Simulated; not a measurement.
The program is run on YInAu (P-62m, 9 atoms in the cell), and the run fails. The aim is a self-consistent single point with DFT, LDA (PW92), plane waves, default PAW files made with PBE.

Cell that was meant: a = 7.6910 Å, b = 7.6910 Å, c = 3.9070 Å, α = 90.00°, β = 90.00°, γ = 120.00°.

Part of the input:

Input:
```yaml
  xc: lda
  pseudopotentials: { kind: paw }
scf:
  occupations: { method: fixed }
output:
  forces: true
  eigenvalues: true
```

The program printed (abridged):

```
Error: inconsistent input (scf.occupations.method, magnetization): a σ = 0 step fill (method: fixed, or a smearing width below the step floor) cannot realise an odd electron count (129) without a locked total moment — the per-k integer fill puts the same N_el/2 bands in each spin channel; set magnetization.spin_polarized: true with magnetization.spin_locking.lock_magnetization: hard and an odd magnetization.initial_magnetization (the unpaired electron then fills one channel), or use a smearing method with a finite width, such as fermi_dirac
```

Q: From the messages shown, name the fault and mend the input.

A: The fault is an odd electron count with paired, fixed occupations; here the program stops on it instead of giving results. To fix it, use a smearing, which suits this metal. Two spin channels with the total moment locked to an odd value would also get past the check, but would force a moment and a fixed band filling on the metal. The program stopped before any SCF iteration.

An input that runs soundly differs in these lines (not the only fix; some lines may just follow from the change or write a value another way):
```diff
-  occupations: { method: fixed }
+  occupations: { method: fermi_dirac, width: 0.1 eV }
```

With that input, the run converged in 7 iterations: free energy E − TS (on the zero of these files) -66210.5691 eV; Fermi level (on the code's own zero) 14.09 eV; pressure -2.51 GPa; largest force (vector length) 0.914 eV/Å (DFT, LDA (PW92), plane waves, default PAW files made with PBE).

On the sound input: the starting cell comes from a database of published, mostly measured structures (it also holds non-ambient and calculated ones), without a prior relaxation at this level. The program's pressure includes its estimate of the finite-basis (Pulay) stress.
